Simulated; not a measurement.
End structure of a N vacancy (middle of the slab) in a 2x2 cell of the 1x1 (10-10) surface of wurtzite AlN (cut with top plane Al + N):

Host crystal: wurtzite AlN, with a band gap (PBE, scalar-relativistic without spin-orbit coupling).

```xyz
63
Lattice="6.2605 0.0000 0.0000 0.0000 10.0363 0.0000 0.0000 0.0000 28.5000" Properties=species:S:1:pos:R:3 pbc="T T T"
Al     1.5651     5.1306     9.9987
Al     1.5651    10.1488     9.9987
Al     4.6954     5.1306     9.9987
Al     4.6954    10.1488     9.9987
N      1.5651     1.8725     9.7801
N      1.5651     6.8906     9.7801
N      4.6954     1.8725     9.7801
N      4.6954     6.8906     9.7801
Al     0.0000     2.4583    10.5518
Al     0.0000     7.4764    10.5518
Al     3.1303     2.4583    10.5518
Al     3.1303     7.4764    10.5518
N      0.0000     4.3731    10.6282
N      0.0000     9.3912    10.6282
N      3.1303     4.3731    10.6282
N      3.1303     9.3912    10.6282
Al     0.0268     5.0121    12.4569
Al    -0.0005    10.0284    12.4839
Al     3.1034     5.0121    12.4569
Al     3.1307    10.0284    12.4839
N      0.0034     1.9192    12.4661
N      0.0052     6.9083    12.4681
N      3.1268     1.9192    12.4661
N      3.1251     6.9083    12.4681
Al     1.5651     2.4373    13.3617
Al     1.5651     7.5044    13.3371
Al     4.6954     2.4931    13.3506
Al     4.6954     7.4987    13.3426
N      1.5651     9.4271    13.3557
N      4.6954     4.4107    13.3483
N      4.6954     9.4245    13.3508
Al     1.5651     4.9912    15.2609
Al     1.5651    10.0013    15.1920
Al     4.6954     5.0005    15.1792
Al     4.6954    10.0059    15.1864
N      1.5651     1.8953    15.1786
N      1.5651     6.8935    15.1599
N      4.6954     1.8894    15.1650
N      4.6954     6.9110    15.1652
Al    -0.0082     2.4930    16.0480
Al    -0.0047     7.5176    16.0401
Al     3.1385     2.4930    16.0480
Al     3.1349     7.5176    16.0401
N     -0.0123     4.3970    16.0617
N      0.0007     9.4176    16.0596
N      3.1426     4.3970    16.0617
N      3.1296     9.4176    16.0596
Al    -0.0041     4.9621    17.9841
Al     0.0006     9.9787    17.9668
Al     3.1343     4.9621    17.9841
Al     3.1297     9.9787    17.9668
N     -0.0007     1.8562    17.8878
N      0.0006     6.8727    17.8859
N      3.1309     1.8562    17.8878
N      3.1296     6.8727    17.8859
Al     1.5651     2.5949    18.5571
Al     1.5651     7.6224    18.5463
Al     4.6954     2.5908    18.5709
Al     4.6954     7.6218    18.5462
N      1.5651     4.3667    18.7243
N      1.5651     9.3887    18.7294
N      4.6954     4.3638    18.7371
N      4.6954     9.3885    18.7263
```

Slab: 63 atoms, 8.9 Å thick at the start (thin: gaps and levels are the slab's own); k 3x2x1, smearing 0.01 eV, dipole-corrected; single point; on the structure that PBE left under its start's symmetry, with the 16 lowest atoms held fixed, so that the two faces are not relaxed alike; spin-polarised from one start with parallel moments (other orders not tried), ending with about 0.7 μB a cell, a value that depends on the mesh; orders that need a larger cell were not tried, no spin-orbit, no U. The slab shows no gap over 0.04 eV on its mesh. The program's check for a lower electronic state was not made.

Question: Predict the change of the step from the bottom to the top vacuum level, against the clean slab from r2SCAN, at the PBE geometry and the start's symmetry.

Answer: -0.056 eV

Question: Predict the formation energy against ½ N2(g) at the same level from r2SCAN, at the PBE geometry and the start's symmetry.

Answer: 6.34 eV

Question: What work function of the top face does r2SCAN, at the PBE geometry and the start's symmetry give?

Answer: 2.87 eV
